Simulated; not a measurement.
## One base run on RbAlF4 (P4/mbm, 12 atoms in the cell) and variants with one or two settings moved

```yaml
crystal:
  lattice:
    - [5.08654, 0.00000, 0.00000]
    - [0.00000, 5.08654, 0.00000]
    - [0.00000, 0.00000, 6.28238]
  atoms:
    - { symbol: Rb, position: [0.50000, 0.00000, 0.50000] }
    - { symbol: Rb, position: [0.00000, 0.50000, 0.50000] }
    - { symbol: Al, position: [0.50000, 0.50000, 0.00000] }
    - { symbol: Al, position: [0.00000, 0.00000, 0.00000] }
    - { symbol: F, position: [0.50000, 0.50000, 0.28072] }
    - { symbol: F, position: [0.50000, 0.50000, 0.71928] }
    - { symbol: F, position: [0.00000, 0.00000, 0.71928] }
    - { symbol: F, position: [0.00000, 0.00000, 0.28072] }
    - { symbol: F, position: [0.20222, 0.70222, 0.00000] }
    - { symbol: F, position: [0.79778, 0.29778, 0.00000] }
    - { symbol: F, position: [0.29778, 0.20222, 0.00000] }
    - { symbol: F, position: [0.70222, 0.79778, 0.00000] }
```

Base run A: HSE06, default PAW files made with PBE, self-consistent single point.

Its settings: basis.ecutwfc = 30.9 Ry; kpoints.mp_grid.grid = 4 4 3; kpoints.mp_grid.shift = 0.5 0.5 0.5; hamiltonian.xc = hse06; hamiltonian.pseudopotentials = {kind: paw} (the program's default PAW files); scf.occupations.method = fixed.

The starting cell comes from a database of computed structures (which also holds hypothetical and non-ambient phases and stackings), without a prior relaxation at this level. Its lattice was rescaled by a random factor within 2.5 % of one. The program's pressure includes its estimate of the finite-basis (Pulay) stress. Without it the pressure is 1.35 GPa in run A and 0.80 GPa in run B, so the size of the pressure change between these functionals is uncertain at this cutoff. Another mesh or the band path of this cell gives a smaller gap, so this value is not converged in the mesh.

ΔF is the free energy per atom less that of run A. A dash stands where there is no value to compare (another energy zero or no entropy term, no result, no spin, no clean gap, or a mesh too coarse for one). Total energies depend on the potentials, the functional and any Hubbard or dispersion term, so they are compared only between runs that share all of them.

Runs:
- B: hamiltonian.xc: hse06 → pbesol [PBEsol]
- C: hamiltonian.xc: hse06 → pbe0 [PBE0]
- D: kpoints.mp_grid.shift: 0.5 0.5 0.5 → 0 0 0.5
- E: scf.convergence.dr2_threshold: default (1e-07 eV) → 1e-06 eV
- F: scf.mixing.algorithm: default (the program chose MSR1) → broyden; scf.mixing.beta: default → 0.02
- G: scf.self_checks: default → high
- H: scf.mixing.algorithm: default (the program chose MSR1) → broyden

```
run  ΔF (meV/atom)  pressure (GPa)  largest force (eV/Å)  gap on the mesh (eV)  k-points
---  -------------  --------------  --------------------  --------------------  --------
A             0.00            1.62                 0.107                10.170         6
B                –            1.42                 0.153                 7.763         6
C                –            1.53                 0.106                10.943         6
D             0.03            1.62                 0.107                 9.799        12
E             0.00            1.62                 0.107                10.170         6
F             0.00            1.61                 0.107                10.170         6
G             0.00            1.62                 0.107                10.170         6
H             0.00            1.62                 0.107                10.170         6
```

Run B against A: The pressure goes from 1.62 to 1.42 GPa, the largest force goes from 0.107 to 0.153 eV/Å and the gap on the mesh goes from 10.170 to 7.763 eV.

Run D against A: The free energy stays essentially unchanged (within 1 meV/atom), the pressure stays at 1.62 GPa, the largest force stays at 0.107 eV/Å and the gap on the mesh goes from 10.170 to 9.799 eV.

Keys are those of the program.
